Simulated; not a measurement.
# SnTe, response to strain

Consider SnTe in the rock salt structure (space group Fm-3m, No. 225; a = 6.409 Å). Axes: x, y, z lie along the cube axes.

Strains are applied to the cell and any free atomic positions relax; under biaxial strain the out-of-plane vector relaxes too.

Levels (PAW, earlier PAW set): PBE (420 eV, no spin-orbit coupling); r2SCAN (500 eV, no SOC).

The base cell above is that of PBE; each level relaxes its own structures.

Notes on the quantities. energy relative to the base: free energy F.

| case | energy relative to the base, PBE | energy relative to the base, r2SCAN |
|---|---|---|
| biaxial strain −2.20 %, plane normal [001], relaxed out of plane | +13 meV/atom | +14 meV/atom |
| biaxial strain +0.51 %, plane normal [001], relaxed out of plane | +0.6 meV/atom | ? |
| biaxial strain +0.92 %, plane normal [111], relaxed out of plane | +1.1 meV/atom | +1.2 meV/atom |
| isotropic strain −1.05 % | +4.3 meV/atom | +4.6 meV/atom |
| isotropic strain +0.17 % | +0.1 meV/atom | ? |
| isotropic strain +1.05 % | +3.9 meV/atom | ? |
| isotropic strain +5.85 % | +105 meV/atom | +113 meV/atom |
| uniaxial strain ε_yy = −2.98 % | +12 meV/atom | ? |
| uniaxial strain ε_yy = +3.70 % | +14 meV/atom | +15 meV/atom |
| uniaxial strain ε_zz = +0.88 % | +0.9 meV/atom | +0.9 meV/atom |
| tensor shear ε_yz = −0.71 % | +0.3 meV/atom | ? |
| strain tensor (xx, yy, zz, yz, xz, xy) = (+0.75, +1.48, +0.23, −1.38, +0.30, −0.04) % | +4.5 meV/atom | ? |

### Question
What belongs in the blanks?

### Answer

- biaxial strain +0.51 %, plane normal [001], relaxed out of plane, energy relative to the base, r2SCAN: +0.7 meV/atom
- isotropic strain +0.17 %, energy relative to the base, r2SCAN: +0.1 meV/atom
- isotropic strain +1.05 %, energy relative to the base, r2SCAN: +4.3 meV/atom
- uniaxial strain ε_yy = −2.98 %, energy relative to the base, r2SCAN: +13 meV/atom
- tensor shear ε_yz = −0.71 %, energy relative to the base, r2SCAN: +0.4 meV/atom
- strain tensor (xx, yy, zz, yz, xz, xy) = (+0.75, +1.48, +0.23, −1.38, +0.30, −0.04) %, energy relative to the base, r2SCAN: +4.9 meV/atom

The two levels differ by at most about 7.7 meV/atom. They put the cases in the same order.

No phonon test of stability was made. The final runs are not spin-polarised.
